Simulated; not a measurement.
Start from AlN in the zinc blende structure (space group F-43m, No. 216; a = 4.4032 Å). Axes: x, y, z lie along the cube axes.

Calculations: PBE, no spin-orbit coupling.

Free-standing slabs (2 atom(s) a layer) normal to [110] with 15 Å of vacuum; in-plane cell held at bulk.

One change was made to it. Results:

```json
[
 {"quantity": "gap character", "base": "–", "after": "indirect, U → Γ"},
 {"quantity": "smallest direct gap", "base": "3.98 eV", "after": "2.74 eV"}
]
```

Q: Which change produced these results?
A. 1 layer
B. 7 layers
C. 2 layers

A: B, 7 layers. For comparison, the smallest direct gap in the other runs: 2 layers gives 3.19 eV; 1 layer gives 2.55 eV.

Stability against distortions was not tested. This is not the structure that AlN has at room temperature and ambient pressure. k-point labels follow each cell's own Brillouin zone.
